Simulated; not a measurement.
Starting geometry of a relaxation of a model of amorphous Ge8Sb8Te20 on rock-salt TiN (001), as an ab initio quench left it, thermal displacements included (the thermostat lags, so the frame can be far hotter than the set 300 K). It is a model cell: composition and starting density were chosen by hand.

```
CELL_PARAMETERS angstrom
      9.00900     0.00000     0.00000
      0.00000     9.00900     0.00000
      0.00000     0.00000    23.15166
ATOMIC_POSITIONS crystal
  N  0.99167 0.02623 0.01519
  N  0.00704 0.34331 0.01140
  N  0.00950 0.68510 0.01146
  N  0.34050 0.01911 0.01887
  N  0.33604 0.34958 0.01355
  N  0.33290 0.69079 0.01834
  N  0.67183 0.01910 0.01097
  N  0.66530 0.35547 0.01169
  N  0.67460 0.68456 0.01651
  N  0.18101 0.18491 0.10501
  N  0.16670 0.52241 0.10247
  N  0.17164 0.85691 0.10564
  N  0.50597 0.19445 0.11100
  N  0.50707 0.51749 0.10732
  N  0.51433 0.84252 0.10896
  N  0.84240 0.19075 0.10616
  N  0.83637 0.50860 0.10355
  N  0.83692 0.84712 0.10664
  N  0.00451 0.02014 0.20162
  N  0.00106 0.35193 0.20049
  N  0.01050 0.68219 0.20294
  N  0.34526 0.01696 0.20139
  N  0.34112 0.35383 0.20079
  N  0.33660 0.67494 0.19929
  N  0.67716 0.00855 0.20416
  N  0.66676 0.35278 0.20088
  N  0.67888 0.67397 0.20447
  N  0.17700 0.17852 0.29003
  N  0.17899 0.50669 0.28929
  N  0.17403 0.84674 0.29306
  N  0.50028 0.17523 0.29744
  N  0.51248 0.50913 0.29268
  N  0.49885 0.84594 0.29807
  N  0.83543 0.17743 0.29497
  N  0.84310 0.51592 0.28987
  N  0.82694 0.84510 0.29419
  Ti 0.17289 0.18165 0.01786
  Ti 0.16461 0.50301 0.01692
  Ti 0.17471 0.85674 0.01612
  Ti 0.49708 0.18875 0.01608
  Ti 0.50325 0.51007 0.02038
  Ti 0.51545 0.83591 0.02131
  Ti 0.82917 0.18790 0.00961
  Ti 0.83812 0.52458 0.00887
  Ti 0.85476 0.85411 0.01557
  Ti 0.00363 0.01468 0.11384
  Ti 0.00545 0.34637 0.10403
  Ti 0.00113 0.67495 0.10585
  Ti 0.33639 0.01828 0.10664
  Ti 0.34223 0.34728 0.10495
  Ti 0.33116 0.67207 0.10544
  Ti 0.66949 0.02309 0.10665
  Ti 0.67861 0.35041 0.10903
  Ti 0.67695 0.68415 0.10374
  Ti 0.18990 0.17365 0.20185
  Ti 0.16983 0.51433 0.19760
  Ti 0.18243 0.84067 0.20363
  Ti 0.51648 0.17532 0.19886
  Ti 0.48927 0.51634 0.20184
  Ti 0.50674 0.85424 0.20190
  Ti 0.83930 0.18401 0.19664
  Ti 0.82182 0.49982 0.19880
  Ti 0.84153 0.84520 0.20780
  Ti 0.99840 0.01236 0.28954
  Ti 0.99623 0.34502 0.28906
  Ti 0.01221 0.68128 0.28923
  Ti 0.34588 0.01983 0.29301
  Ti 0.33053 0.35089 0.29599
  Ti 0.35224 0.68435 0.29429
  Ti 0.67306 0.00573 0.29053
  Ti 0.66577 0.32695 0.29434
  Ti 0.68011 0.67351 0.29464
  Ge 0.55092 0.56660 0.61042
  Ge 0.51548 0.99607 0.45342
  Ge 0.55788 0.27316 0.60930
  Ge 0.96821 0.21834 0.43120
  Ge 0.13050 0.03366 0.90250
  Ge 0.34627 0.94686 0.82579
  Ge 0.53006 0.48737 0.85750
  Ge 0.02629 0.49338 0.41844
  Sb 0.10618 0.78156 0.44205
  Sb 0.17566 0.55891 0.72667
  Sb 0.17288 0.31862 0.86020
  Sb 0.50243 0.56623 0.74093
  Sb 0.84314 0.23079 0.72777
  Sb 0.87081 0.87032 0.87676
  Sb 0.24421 0.07761 0.41863
  Sb 0.48897 0.19632 0.88264
  Te 0.18420 0.89416 0.72895
  Te 0.43181 0.03972 0.57710
  Te 0.86066 0.44579 0.61516
  Te 0.42095 0.69700 0.42907
  Te 0.82490 0.75197 0.60393
  Te 0.17472 0.23567 0.73060
  Te 0.50421 0.22763 0.72544
  Te 0.74058 0.59919 0.43129
  Te 0.86434 0.89952 0.75152
  Te 0.13224 0.16187 0.57867
  Te 0.83070 0.52295 0.88142
  Te 0.32640 0.39713 0.42677
  Te 0.81081 0.93543 0.42797
  Te 0.29689 0.66639 0.87993
  Te 0.21373 0.49532 0.60102
  Te 0.65895 0.27364 0.42875
  Te 0.80805 0.09908 0.60263
  Te 0.82052 0.18802 0.88444
  Te 0.52789 0.89180 0.72339
  Te 0.14335 0.81836 0.57846
```

Computed with PBE, scalar-relativistic without spin-orbit coupling, PAW (unnamed code default set, large-core Te) (plane waves to 420 eV). Sampling: a 2×2×1 Γ-centred mesh; Fermi-Dirac width 0.1 eV; no spin polarisation. The cell may change along c alone.

Neighbours within N-N 1.70 Å, N-Ti 2.40 Å, N-Ge 2.29 Å, N-Sb 2.52 Å, N-Te 2.51 Å, Ti-Ti 3.12 Å, Ti-Ge 2.88 Å, Ti-Sb 3.09 Å, Ti-Te 3.08 Å, Ge-Ge 2.81 Å, Ge-Sb 3.03 Å, Ge-Te 3.02 Å, Sb-Sb 3.25 Å, Sb-Te 3.24 Å, Te-Te 3.23 Å count as bonded. Two cations that share two anions don't count as bonded, nor two that share one unless they lie closer than Ti-Ti 3.04 Å, Ti-Ge 2.80 Å, Ti-Sb 3.01 Å, Ti-Te 3.00 Å, Ge-Ge 2.57 Å, Ge-Sb 2.77 Å, Ge-Te 2.76 Å, Sb-Sb 2.97 Å, Sb-Te 2.96 Å, Te-Te 2.95 Å.

Problem. What does the relaxation do?

Solution. The energy falls by 102 meV/atom in 44 steps, and the largest force component goes from 2.07 to 0.018 eV/Å. The run converged. The volume changes by +7.1 %, to 2013.1 Å³ (the energy change holds a step of up to some meV/atom where a fresh plane-wave basis is taken at the new cell). Stress components of up to 2.8 GPa stay. Mean coordination at one set of cut-offs (metal atoms count anions alone where O, N, F or Cl are present; crystal and film together): N 5.50 to 5.50, Ti 5.50 to 5.50, Ge 4.00 to 3.50, Sb 4.00 to 4.25, Te 4.15 to 3.60.

Problem. Which 6 atoms move most, and how (Å, apart from the cell's own change and a common shift)?

Solution. 
```csv
atom,dx,dy,dz
Sb87,-2.28,-0.53,-0.46
Ge74,-1.82,0.45,-1.20
Te91,0.21,-0.12,2.21
Te98,1.35,-0.18,-1.74
Te90,1.71,-1.28,-0.41
Te101,-1.52,0.83,-0.73
```
